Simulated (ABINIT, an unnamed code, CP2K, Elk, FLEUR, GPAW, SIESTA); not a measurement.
## One structure in several programs: MgSe (Fm-3m, 2 atoms in the cell)

Self-consistent single point.

```
MgSe
1.0
    0.00000     2.73000     2.73000
    2.73000     0.00000     2.73000
    2.73000     2.73000     0.00000
Mg Se
1 1
Direct
  0.00000   0.00000   0.00000
  0.50000   0.50000   0.50000
```

Shared settings, as the unnamed code writes them: kpoints.mp_grid.grid = 8 8 8; scf.occupations.method = fermi_dirac; scf.occupations.width = 0.01 eV. Potentials and cutoffs stand in the table.

```tsv
code	model	pressure (GPa)	gap on the mesh (eV)	cutoff
GPAW	LDA (Perdew-Wang 92), GPAW PAW datasets LDA (gpaw-data 1.0.1)	-2.37	1.653	800 eV
Elk	LDA (PW92), all-electron FP-LAPW, Elk's shipped species files, APW+lo basis with extra local orbitals	–	1.653	rgkmax 8
FLEUR	LDA (Perdew-Zunger), all-electron FLAPW (FLEUR), scalar-relativistic valence	–	1.833	Kmax 4.3 1/bohr
ABINIT	LDA (PW92), norm-conserving pseudopotentials (PseudoDojo nc-sr-04 LDA standard)	-2.34	1.653	1170 eV
unnamed code	LDA (PW92), default PAW files made with PBE	-2.44	1.654	420 eV
SIESTA	LDA PW92, numerical atomic orbitals DZP, PseudoDojo LDA standard norm-conserving potentials (rewritten from UPF to PSML)	0.08	1.846	grid 350 Ry
CP2K	LDA (Pade form), GPW, DZVP-MOLOPT-SR-GTH basis, GTH-PADE potentials (GTH_POTENTIALS)	-0.58	1.534	grid 1000 Ry
```

A dash marks a value that a program does not give, or that is left out as unsure.

Gaps are read on the mesh.

The spread over the programs that give each value: pressure within 2.52 GPa; gap on the mesh within 0.312 eV.

SIESTA and CP2K use small atom-centred bases, whose incompleteness enters pressures, forces and empty levels differently from a plane-wave cutoff. Elk and FLEUR treat all electrons, but the usual bases taken here (sphere radii, linearisation, local orbitals, empty states) were not tested for convergence, so the values are no reference for the others. The unnamed code's pressure is given at a fixed set of plane waves, as the other plane-wave codes print theirs. In the pressure, SIESTA (by 2.45) and CP2K (by 1.79) lie more than 1 GPa from the median of the plane-wave programs. In the gap, FLEUR (by 0.180) and SIESTA (by 0.194) lie more than 0.12 eV from the median of the plane-wave programs.

The starting cell has typed, rounded lattice constants, without a prior relaxation at this level.

Keys are those of the unnamed code.
